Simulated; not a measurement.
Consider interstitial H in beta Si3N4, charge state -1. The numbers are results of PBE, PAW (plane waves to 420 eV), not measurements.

Settings: 224 host sites, the relaxed PBE lattice, the Γ point alone, smearing 0.01 eV, spin-restricted, no image-charge correction. Energies are static. The charge state is imposed; whether it is stable for some Fermi level was not computed. Sites that were not tried may lie lower.

Barriers: single points on a 2×2×2 k-point mesh shifted by half a step along c at the bands' geometries.

Relaxed starting cell (atoms counted from 1):

```
CELL_PARAMETERS angstrom
     15.32742     0.00000     0.00000
     -7.66371    13.27393     0.00000
      0.00000     0.00000    11.70640
ATOMIC_POSITIONS crystal
  Si 0.20324 0.08710 0.18755
  Si 0.20220 0.08730 0.43781
  Si 0.20326 0.08709 0.68809
  Si 0.17073 0.07295 0.93774
  Si 0.20372 0.58824 0.18819
  Si 0.20340 0.58782 0.43783
  Si 0.20372 0.58822 0.68746
  Si 0.20390 0.58866 0.93783
  Si 0.70291 0.08778 0.18759
  Si 0.70310 0.08766 0.43782
  Si 0.70291 0.08778 0.68805
  Si 0.70325 0.08786 0.93782
  Si 0.70194 0.58612 0.18739
  Si 0.70265 0.58688 0.43782
  Si 0.70195 0.58612 0.68825
  Si 0.70222 0.58646 0.93782
  Si 0.11791 0.20795 0.06264
  Si 0.11593 0.20332 0.31232
  Si 0.11592 0.20330 0.56337
  Si 0.11790 0.20793 0.81302
  Si 0.11505 0.70186 0.06300
  Si 0.11524 0.70290 0.31290
  Si 0.11524 0.70289 0.56275
  Si 0.11505 0.70184 0.81265
  Si 0.61224 0.20126 0.06217
  Si 0.61433 0.20215 0.31266
  Si 0.61433 0.20215 0.56297
  Si 0.61225 0.20126 0.81347
  Si 0.61600 0.70324 0.06276
  Si 0.61605 0.70328 0.31281
  Si 0.61605 0.70328 0.56283
  Si 0.61601 0.70324 0.81288
  Si 0.41139 0.11530 0.18753
  Si 0.41170 0.11534 0.43782
  Si 0.41140 0.11529 0.68810
  Si 0.40473 0.11502 0.93781
  Si 0.41309 0.61616 0.18801
  Si 0.41287 0.61591 0.43782
  Si 0.41310 0.61616 0.68763
  Si 0.41298 0.61614 0.93782
  Si 0.91319 0.11604 0.18735
  Si 0.91290 0.11584 0.43783
  Si 0.91319 0.11604 0.68831
  Si 0.91385 0.11616 0.93782
  Si 0.91172 0.61421 0.18778
  Si 0.91202 0.61458 0.43782
  Si 0.91172 0.61420 0.68786
  Si 0.91187 0.61446 0.93782
  Si 0.29770 0.41354 0.06309
  Si 0.29700 0.41295 0.31288
  Si 0.29700 0.41295 0.56277
  Si 0.29770 0.41354 0.81255
  Si 0.29666 0.91242 0.06272
  Si 0.29694 0.91240 0.31279
  Si 0.29695 0.91240 0.56285
  Si 0.29665 0.91243 0.81291
  Si 0.79466 0.41112 0.06272
  Si 0.79574 0.41157 0.31286
  Si 0.79574 0.41157 0.56278
  Si 0.79467 0.41112 0.81292
  Si 0.79840 0.91263 0.06247
  Si 0.79782 0.91262 0.31262
  Si 0.79781 0.91262 0.56303
  Si 0.79840 0.91263 0.81317
  Si 0.08740 0.38673 0.06313
  Si 0.08750 0.38487 0.31277
  Si 0.08750 0.38486 0.56288
  Si 0.08741 0.38671 0.81252
  Si 0.08769 0.88240 0.06424
  Si 0.08735 0.88440 0.31292
  Si 0.08735 0.88440 0.56273
  Si 0.08770 0.88241 0.81138
  Si 0.58419 0.38239 0.06167
  Si 0.58649 0.38368 0.31267
  Si 0.58650 0.38368 0.56297
  Si 0.58420 0.38240 0.81398
  Si 0.58844 0.88472 0.06280
  Si 0.58813 0.88472 0.31279
  Si 0.58813 0.88472 0.56285
  Si 0.58844 0.88472 0.81284
  Si 0.38354 0.29692 0.18785
  Si 0.38372 0.29669 0.43783
  Si 0.38355 0.29694 0.68780
  Si 0.37574 0.28901 0.93782
  Si 0.38512 0.79756 0.18772
  Si 0.38494 0.79729 0.43782
  Si 0.38511 0.79756 0.68793
  Si 0.38531 0.79790 0.93782
  Si 0.88396 0.29702 0.18774
  Si 0.88421 0.29691 0.43782
  Si 0.88395 0.29702 0.68790
  Si 0.88408 0.29710 0.93782
  Si 0.88421 0.79561 0.18785
  Si 0.88445 0.79632 0.43782
  Si 0.88420 0.79561 0.68780
  Si 0.88617 0.79647 0.93782
  N  0.33314 0.16710 0.19003
  N  0.33258 0.16643 0.43782
  N  0.33317 0.16713 0.68561
  N  0.32198 0.16003 0.93781
  N  0.33399 0.66728 0.18818
  N  0.33373 0.66703 0.43782
  N  0.33400 0.66728 0.68747
  N  0.33414 0.66754 0.93782
  N  0.83335 0.16676 0.18780
  N  0.83340 0.16667 0.43782
  N  0.83335 0.16677 0.68785
  N  0.83372 0.16688 0.93783
  N  0.83228 0.66513 0.18755
  N  0.83300 0.66594 0.43782
  N  0.83228 0.66513 0.68809
  N  0.83257 0.66548 0.93782
  N  0.16713 0.33745 0.06550
  N  0.16658 0.33376 0.31305
  N  0.16657 0.33375 0.56261
  N  0.16712 0.33744 0.81014
  N  0.16676 0.83140 0.06402
  N  0.16654 0.83313 0.31326
  N  0.16654 0.83313 0.56240
  N  0.16675 0.83138 0.81161
  N  0.66445 0.33196 0.06254
  N  0.66569 0.33249 0.31292
  N  0.66568 0.33248 0.56272
  N  0.66445 0.33196 0.81311
  N  0.66775 0.83364 0.06292
  N  0.66739 0.83367 0.31281
  N  0.66739 0.83366 0.56284
  N  0.66776 0.83364 0.81272
  N  0.14998 0.16591 0.18703
  N  0.14939 0.16550 0.43783
  N  0.14993 0.16585 0.68865
  N  0.16347 0.18563 0.93784
  N  0.14939 0.66465 0.18842
  N  0.14945 0.66490 0.43783
  N  0.14938 0.66462 0.68722
  N  0.14928 0.66460 0.93783
  N  0.64790 0.16397 0.18731
  N  0.64889 0.16444 0.43781
  N  0.64790 0.16398 0.68833
  N  0.64794 0.16374 0.93782
  N  0.64955 0.66479 0.18780
  N  0.64975 0.66500 0.43782
  N  0.64955 0.66478 0.68784
  N  0.64952 0.66486 0.93782
  N  0.48166 0.14901 0.06183
  N  0.48373 0.14905 0.31288
  N  0.48373 0.14905 0.56275
  N  0.48166 0.14901 0.81381
  N  0.48508 0.65029 0.06291
  N  0.48517 0.65027 0.31303
  N  0.48517 0.65027 0.56262
  N  0.48509 0.65030 0.81273
  N  0.98580 0.15132 0.06276
  N  0.98473 0.15017 0.31274
  N  0.98473 0.15018 0.56292
  N  0.98580 0.15135 0.81289
  N  0.98376 0.64699 0.06304
  N  0.98392 0.64804 0.31283
  N  0.98392 0.64805 0.56282
  N  0.98376 0.64699 0.81261
  N  0.33587 0.48556 0.18834
  N  0.33513 0.48512 0.43783
  N  0.33587 0.48556 0.68731
  N  0.33550 0.48547 0.93782
  N  0.33553 0.98410 0.18827
  N  0.33474 0.98427 0.43782
  N  0.33557 0.98409 0.68736
  N  0.33504 0.98293 0.93782
  N  0.83336 0.48327 0.18784
  N  0.83394 0.48366 0.43782
  N  0.83336 0.48327 0.68780
  N  0.83312 0.48333 0.93782
  N  0.83617 0.98474 0.18761
  N  0.83593 0.98459 0.43783
  N  0.83617 0.98473 0.68803
  N  0.83536 0.98495 0.93782
  N  0.35027 0.33583 0.06379
  N  0.35022 0.33544 0.31324
  N  0.35022 0.33545 0.56242
  N  0.35027 0.33582 0.81185
  N  0.35119 0.83527 0.06298
  N  0.35093 0.83516 0.31294
  N  0.35092 0.83514 0.56270
  N  0.35118 0.83527 0.81266
  N  0.84930 0.33447 0.06284
  N  0.84955 0.33438 0.31297
  N  0.84955 0.33438 0.56268
  N  0.84930 0.33447 0.81280
  N  0.85145 0.83464 0.06255
  N  0.85031 0.83425 0.31273
  N  0.85029 0.83424 0.56291
  N  0.85143 0.83462 0.81310
  N  0.16797 0.01169 0.06881
  N  0.16388 0.01539 0.31344
  N  0.16390 0.01539 0.56218
  N  0.16817 0.01167 0.80678
  N  0.16540 0.51725 0.06291
  N  0.16557 0.51582 0.31293
  N  0.16558 0.51581 0.56272
  N  0.16540 0.51723 0.81275
  N  0.66554 0.01564 0.06280
  N  0.66545 0.01569 0.31277
  N  0.66545 0.01570 0.56288
  N  0.66555 0.01565 0.81284
  N  0.66304 0.51400 0.06242
  N  0.66419 0.51481 0.31292
  N  0.66420 0.51482 0.56273
  N  0.66305 0.51400 0.81323
  N  0.01502 0.35196 0.18801
  N  0.01533 0.35117 0.43783
  N  0.01503 0.35195 0.68764
  N  0.01540 0.35253 0.93782
  N  0.01438 0.84700 0.18886
  N  0.01514 0.84960 0.43782
  N  0.01437 0.84706 0.68677
  N  0.01607 0.84300 0.93780
  N  0.51458 0.35019 0.18822
  N  0.51480 0.34997 0.43783
  N  0.51459 0.35022 0.68743
  N  0.51066 0.34692 0.93782
  N  0.51625 0.85073 0.18782
  N  0.51608 0.85075 0.43782
  N  0.51624 0.85074 0.68783
  N  0.51643 0.85073 0.93782
  H  0.05410 0.01593 0.93743
```
Cell charge -1.

End state 1 differs by these moves (Å; atoms that move under 0.08 Å are left out):

| atom | element | Δx | Δy | Δz |
|---|---|---|---|---|
| 4 | Si | 0.41 | 0.20 | 0.02 |
| 20 | Si | -0.02 | -0.49 | 0.00 |
| 36 | Si | 0.13 | 0.00 | 0.00 |
| 52 | Si | -0.06 | -0.12 | 0.00 |
| 68 | Si | 0.07 | -0.15 | 0.00 |
| 84 | Si | 0.07 | 0.10 | 0.00 |
| 100 | N | 0.15 | 0.09 | 0.01 |
| 116 | N | 0.04 | -0.21 | 0.03 |
| 131 | N | 0.08 | 0.03 | -0.08 |
| 132 | N | 0.03 | -0.23 | 0.07 |
| 156 | N | -0.22 | 0.16 | 0.00 |
| 196 | N | 0.04 | 0.06 | 0.07 |
| 200 | N | 0.02 | -0.09 | 0.00 |
| 216 | N | -0.05 | 0.11 | 0.00 |
| 225 | H | -0.54 | 0.51 | -1.45 |

### Question
Give the forward and backward barriers to end state 1 at the level PBE, PAW.

### Answer
forward 0.65 eV, backward 0.65 eV; at the saddle point atom 225 has neighbours N at 2.18, N at 2.28; Si at 1.89, Si at 1.94 Å. The program found a first-order saddle point.
